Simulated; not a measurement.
Starting geometry of a relaxation of a model of amorphous In24O39W, as a machine-learned potential (CHGNet) left it. It is a model cell: composition and starting density were chosen by hand, and all elements were melted together.

```yaml
crystal:
  lattice:
    - [9.67885, 0.00000, 0.00000]
    - [0.00000, 9.67885, 0.00000]
    - [0.00000, 0.00000, 9.67885]
  atoms:
    - { symbol: In, position: [0.64146, 0.96128, 0.60567] }
    - { symbol: In, position: [0.84875, 0.85780, 0.18917] }
    - { symbol: In, position: [0.52699, 0.17451, 0.86575] }
    - { symbol: In, position: [0.01048, 0.01718, 0.50249] }
    - { symbol: In, position: [0.36768, 0.17798, 0.55793] }
    - { symbol: In, position: [0.63718, 0.11303, 0.20150] }
    - { symbol: In, position: [0.94391, 0.85037, 0.79580] }
    - { symbol: In, position: [0.77771, 0.48675, 0.81406] }
    - { symbol: In, position: [0.61254, 0.80417, 0.95347] }
    - { symbol: In, position: [0.21704, 0.83307, 0.04396] }
    - { symbol: In, position: [0.16925, 0.74163, 0.37029] }
    - { symbol: In, position: [0.26714, 0.12522, 0.19481] }
    - { symbol: In, position: [0.70111, 0.27263, 0.48630] }
    - { symbol: In, position: [0.07093, 0.35044, 0.43932] }
    - { symbol: In, position: [0.30892, 0.85315, 0.71082] }
    - { symbol: In, position: [0.75693, 0.49526, 0.17569] }
    - { symbol: In, position: [0.43326, 0.44623, 0.26341] }
    - { symbol: In, position: [0.84098, 0.66229, 0.51118] }
    - { symbol: In, position: [0.13283, 0.55009, 0.70440] }
    - { symbol: In, position: [0.41297, 0.54219, 0.90682] }
    - { symbol: In, position: [0.18563, 0.20235, 0.84212] }
    - { symbol: In, position: [0.49169, 0.82837, 0.34615] }
    - { symbol: In, position: [0.88121, 0.15461, 0.93965] }
    - { symbol: In, position: [0.51003, 0.56417, 0.57231] }
    - { symbol: O, position: [0.04591, 0.29748, 0.98063] }
    - { symbol: O, position: [0.37915, 0.33100, 0.85972] }
    - { symbol: O, position: [0.66417, 0.06411, 0.40715] }
    - { symbol: O, position: [0.39908, 0.77581, 0.93423] }
    - { symbol: O, position: [0.61769, 0.87714, 0.17353] }
    - { symbol: O, position: [0.44662, 0.37222, 0.47019] }
    - { symbol: O, position: [0.92428, 0.62312, 0.72545] }
    - { symbol: O, position: [0.37848, 0.63710, 0.37480] }
    - { symbol: O, position: [0.14147, 0.78934, 0.84325] }
    - { symbol: O, position: [0.91468, 0.21113, 0.48977] }
    - { symbol: O, position: [0.20128, 0.16040, 0.40462] }
    - { symbol: O, position: [0.54169, 0.53777, 0.09993] }
    - { symbol: O, position: [0.57617, 0.18500, 0.64337] }
    - { symbol: O, position: [0.65161, 0.33378, 0.27384] }
    - { symbol: O, position: [0.60372, 0.61418, 0.81561] }
    - { symbol: O, position: [0.46199, 0.15290, 0.09059] }
    - { symbol: O, position: [0.16440, 0.04737, 0.02483] }
    - { symbol: O, position: [0.89979, 0.52250, 0.01125] }
    - { symbol: O, position: [0.33134, 0.07170, 0.75551] }
    - { symbol: O, position: [0.33879, 0.62349, 0.69053] }
    - { symbol: O, position: [0.72223, 0.47243, 0.58177] }
    - { symbol: O, position: [0.72079, 0.29585, 0.90087] }
    - { symbol: O, position: [0.16839, 0.33600, 0.64352] }
    - { symbol: O, position: [0.85165, 0.87978, 0.59633] }
    - { symbol: O, position: [0.99292, 0.07298, 0.77495] }
    - { symbol: O, position: [0.62301, 0.74326, 0.51350] }
    - { symbol: O, position: [0.42880, 0.94442, 0.53258] }
    - { symbol: O, position: [0.18551, 0.52199, 0.92642] }
    - { symbol: O, position: [0.80944, 0.66550, 0.29445] }
    - { symbol: O, position: [0.63375, 0.98142, 0.82803] }
    - { symbol: O, position: [0.83010, 0.80769, 0.97678] }
    - { symbol: O, position: [0.12770, 0.64592, 0.16219] }
    - { symbol: O, position: [0.24096, 0.37012, 0.17998] }
    - { symbol: O, position: [0.30374, 0.89519, 0.24036] }
    - { symbol: O, position: [0.01255, 0.89404, 0.31899] }
    - { symbol: O, position: [0.97289, 0.40380, 0.24169] }
    - { symbol: O, position: [0.83572, 0.07605, 0.12905] }
    - { symbol: O, position: [0.14721, 0.85516, 0.56092] }
    - { symbol: O, position: [0.06121, 0.57120, 0.48096] }
    - { symbol: W, position: [0.08112, 0.46679, 0.08573] }
```

All values below come from PBE, scalar-relativistic without spin-orbit coupling (plane waves to 420 eV, PAW). Sampling: the zone centre alone; Fermi-Dirac width 0.02 eV; no spin polarisation. The cell may change its volume and shape.

Cut-offs for bonds: In-In 3.12 Å, In-O 2.62 Å, In-W 3.08 Å, O-O 1.58 Å, O-W 2.51 Å, W-W 3.04 Å. Two cations that share two anions don't count as bonded, nor two that share one unless they lie closer than In-In 3.04 Å, In-W 3.00 Å, W-W 2.95 Å.

Question: What does the relaxation do?

Answer: The energy falls by 9 meV/atom in 12 steps, and the largest force component goes from 0.48 to 0.020 eV/Å. Self-consistency was reached. The volume changes by -1.2 %, to 896.2 Å³ (the energy change holds a step of up to some meV/atom where a fresh plane-wave basis is taken at the new cell). Stress components of up to 0.0 GPa stay. Mean coordination at one set of cut-offs (metal atoms count anions alone where O, N, F or Cl are present): In 5.33 to 5.38, O 3.44 to 3.46, W 6.00 to 6.00.

Question: Which 12 atoms move most, and how (Å, apart from the cell's own change and a common shift)?

Answer: 
```tsv
atom	dx	dy	dz
O27	-0.39	-0.07	-0.07
O47	-0.34	0.09	0.18
In5	0.13	-0.19	-0.12
O51	0.00	-0.13	0.10
O60	0.14	0.04	0.03
O61	0.01	0.09	0.12
O34	-0.09	-0.04	-0.10
In19	-0.04	0.12	0.06
O26	0.03	0.04	-0.12
O30	0.03	-0.10	-0.07
O36	0.03	0.11	-0.01
In22	0.08	0.08	-0.01
```
